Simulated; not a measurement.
# Al: energy against volume

Al (fcc, Fm-3m, 16.500 Å³/atom at rest, cube axes along x, y and z) under an equal strain ε along all three axes. PBE in a plane-wave DFT program (PAW, default set), 420 eV, 28×28×28 Γ-centred mesh, Fermi-Dirac smearing 0.10 eV; ions are relaxed within the symmetry of each cell.

Here V stands for volume and E for E less E0.

| volume (Å³/atom) | E less E0 (meV/atom) | pressure (GPa) |
|---|---|---|
| 15.059 | ? | ? |
| 15.530 | 15.10 | 5.39 |
| 15.769 | 8.28 | 3.90 |
| 16.010 | 3.55 | 2.50 |
| 16.254 | 0.83 | 1.20 |
| 16.500 | 0.00 | 0.00 |
| 16.749 | 0.97 | -1.13 |
| 17.000 | 3.64 | -2.16 |
| 17.254 | 7.92 | -3.12 |
| 17.510 | 13.72 | -4.01 |

Question: Using the third-order Birch-Murnaghan form, a cubic in V^(-2/3), estimate the missing E at V = 15.059 from the other rows, showing the fit.

Answer: With u = V^(-2/3) - 0.154, the rows have u = 0.006652, 0.005024, 0.003425, 0.001845, 0.000292, -0.001241, -0.002748, -0.004236, -0.005700. Least squares gives E = 0.051 - 275.2·u + 376681·u² + 734785·u³. Residuals (row less fit): -0.004, 0.011, -0.007, 0.000, -0.003, -0.001, 0.003, 0.000, -0.002; standard error 0.006 (degrees of freedom: 5). Its minimum lies at u = 0.000365, so V0 = (0.154365)^(-3/2) = 16.49. There d²E/du² = 755000 and d³E/du³ = 4409000, so B0 = (4/9) × 16.49^(-7/3) × 755000 × 0.160218 = 77.7 GPa (the last factor turns the table's units into GPa). At the withheld row, u = 0.009984, so E = 0.051 - 275.2 × 0.009984 + 376681 × 0.009984² + 734785 × 0.009984³ = 35.582 meV/atom. The calculation gives 35.50 meV/atom, 0.082 meV/atom below the prediction (0.2 % of the range of E in the table). The row lies outside the fitted rows, so this is an extrapolation. From the scatter of the fitted rows alone, a prediction at this place has a standard error of 0.031 meV/atom, so the miss is 2.6 times that.

In a metal these values are sensitive to mesh and smearing; energies are taken to zero smearing, stresses follow the free energy. Other structures, which can take over under pressure, weren't tried. Rows are the converged runs of the series near zero and its far end; series whose fitted rows scatter by over a few per cent of the range, as at a crossing or softening among them, aren't shown in this form.
